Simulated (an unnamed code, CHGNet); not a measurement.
For L1₀ (CuAu-type) CoPt, the machine-learned potential CHGNet 0.3.0 (trained on PBE and PBE+U data) gives:

| Quantity | Result |
|---|---|
| lattice parameter a | 2.700 Å |
| lattice parameter c | 3.673 Å |

What does B3LYP (VWN-RPA form) (unnamed code, plane waves, PAW) give for the same quantities?


- lattice constant a: 2.837 Å (grows by 5.1 %)
- lattice parameter c: 3.665 Å (drops by 0.2 %)

For comparison: lattice constant a 2.694 Å (measured, temperature not stated, no zero-point or thermal correction, P4/mmm two-atom cell, a_fct/√2; as tabulated in Karoui et al. (2013), arXiv:1204.5845); lattice parameter c 3.707 Å (measured, temperature not stated, no zero-point or thermal correction; as tabulated in Karoui et al. (2013), arXiv:1204.5845).

Changes are worked out from the printed values.

Unless a cell is named, each level is at its own relaxed cell (CHGNet 0.3.0 13.39, B3LYP (VWN-RPA form) 14.75 Å³/atom).

Levels without +SOC leave out spin–orbit coupling, which shifts energies and cells of such heavy elements.

Spin-polarised runs: B3LYP (VWN-RPA form) (parallel moments). Its energies and pressures at neighbouring volumes don't fit one smooth curve, so another electronic state may lie close by or lower, and the split between a and c may depend on the state reached.

The unnamed code's density-functional and Hartree–Fock values are scalar-relativistic unless marked +SOC, with PAW data made under PBE.
